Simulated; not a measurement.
# (Sr,Ba)ZrO3: Ba$_{3}$SrZr$_{4}$O$_{12}$

A 20-atom cell of (Sr,Ba)ZrO3 started in the perovskite structure, site fractions Sr 0.250, Ba 0.750, short-range order -0.33 among the nearest mixed sites of the first mixed sublattice (0 is random, a negative value favours unlike neighbours), space group P1 at the end.

The numbers are results of PBE (plane waves to 420 eV, PAW), not measurements. No spin–orbit coupling; PBE gaps are too small against experiment. Its k-point mesh 4×4×3, Fermi–Dirac width 0.01 eV.

```
Property                                                                                                                                                                                                                              Value
---------------------------------------------------------  --------------------------------------------------------------------------------------------------------------------------------------------------------------------------------
volume per atom                                                                                                                                                                                                                    14.86 Å³
Ba–O bonds (within 1.22 times the sum of covalent radii)                                                                                                                                       2.984 Å on average, from 2.759 to 3.325 (36)
Ba–Zr bonds (within 1.22 times the sum of covalent radii)                                                                                                                                      3.644 Å on average, from 3.622 to 3.672 (24)
O–Zr bonds (within 1.22 times the sum of covalent radii)                                                                                                                                       2.116 Å on average, from 2.098 to 2.132 (24)
O–Sr bonds (within 1.22 times the sum of covalent radii)                                                                                                                                       2.893 Å on average, from 2.660 to 3.111 (10)
check of the structure type                                not passed: over a tenth of the atoms count other neighbours than the ideal type within 1.2 times their shortest bond (scaled by covalent radii), so no mixing enthalpy is given
PBE gap over the mesh and listed points off it                                                                                                                                                                                      3.36 eV
```

```xyz
20
Lattice="4.2252 4.1955 -0.0008 -4.2230 4.1934 0.0023 -0.0031 0.0015 8.3870" Properties=species:S:1:pos:R:3 pbc="T T T"
Ba    -0.0367    -0.0017    -0.0141
Ba    -0.0022    -0.0009     4.1856
Ba    -0.0072     4.1999    -0.0071
Sr     0.0454     4.1706     4.1659
Zr     2.1069     2.0968     2.1034
Zr     2.1069     2.0970     6.2628
Zr    -2.1197     2.0992     2.1054
Zr    -2.1203     2.0996     6.2638
O      2.0510     1.8565    -0.0062
O      2.0860     2.4076     4.1876
O     -2.0852     2.3373    -0.0047
O     -2.2351     1.7900     4.1892
O     -2.0658     4.1974     2.3945
O     -1.9628     4.1979     5.9742
O      2.1224     4.1988     1.8502
O      2.0271     4.1993     6.5197
O     -0.0074     2.1186     2.1764
O     -0.0065     2.0109     6.2187
O     -0.0065     6.2947     2.0731
O     -0.0056     6.4024     6.3203
```
